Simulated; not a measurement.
# Stackings of Y-slab on PtSe2

Shifts are of the upper layer in fractions of its own cell; each row is held in its registry by symmetry or ends near it. The vacuum step is the top level less the bottom one. Sheets (PtSe2 octahedral (1T); the planes next to the gap being Se below and Y above; layers strained to one cell).

Values marked by level come from PBE+D3(BJ) (plane waves to 420 eV, PAW); PBE (plane waves to 420 eV, PAW); r2SCAN (plane waves to 500 eV, PAW). Geometries and values that name no level are of the first. No spin–orbit coupling. A dipole correction is on.

```csv
registry and contact,space group,spacing (Å),energy over the lowest (meV/Å²),vacuum step (eV)
"antiparallel, no shift, started at 2.9 Å; facing atoms over hollows or bridges",P3m1,2.06,55.3,-1.50
"antiparallel, shifted by (1/3,2/3), started at 2.9 Å; facing atoms over hollows or bridges",P3m1,1.88,1.8,-1.47
"parallel, no shift, started at 2.9 Å; facing Y atop Se",P3m1,2.82,81.4,-1.48
"parallel, shifted by (1/3,2/3), started at 2.9 Å; facing atoms over hollows or bridges",P3m1,2.08,53.0,-1.49
"parallel, shifted by (2/3,1/3), started at 2.9 Å; facing atoms over hollows or bridges",P3m1,1.88,0.0,-1.50
```
